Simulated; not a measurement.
As, stacking variants

Take As in the A7 type structure (space group R-3m, No. 166; a = 3.784 Å, c = 10.107 Å (hexagonal axes); layered) as the base.

Each stacking is fully relaxed; a/√3 is a third of the long diagonal of a hexagonal layer's cell, and shifts in brackets are in units of the in-plane vectors.

All numbers come from PBE-D3(BJ) (PAW, spin-orbit coupling left out), earlier PAW set.

Notes on the quantities. energy relative to the base: σ→0; to 0.01 eV only: unlike meshes or grids.

| change | energy relative to the base | density | shortest interatomic distance | band gap |
|---|---|---|---|---|
| base | 0.00 eV/atom | 5.96 g/cm³ | 2.535 Å | zero |
| two layers a cell, second turned by 180° and shifted by a/√3 the other way, start P6_3/mmc | +0.14 eV/atom | 4.33 g/cm³ | 2.490 Å | 0.44 eV |
| two layers a cell, second shifted by a/√3 one way, start P-3m1 | +0.08 eV/atom | 5.10 g/cm³ | 2.510 Å | zero |
| one layer a cell, next layer shifted by a/√3 one way, start R-3m | +0.14 eV/atom | 4.38 g/cm³ | 2.491 Å | 0.37 eV |
| two layers a cell, second turned by 180° and not shifted, start P6_3mc | +0.05 eV/atom | 5.48 g/cm³ | 2.505 Å | zero |
| one layer a cell, next layer not shifted, start P-3m1 | +0.07 eV/atom | 5.35 g/cm³ | 2.497 Å | zero |

Stability against distortions was not tested.
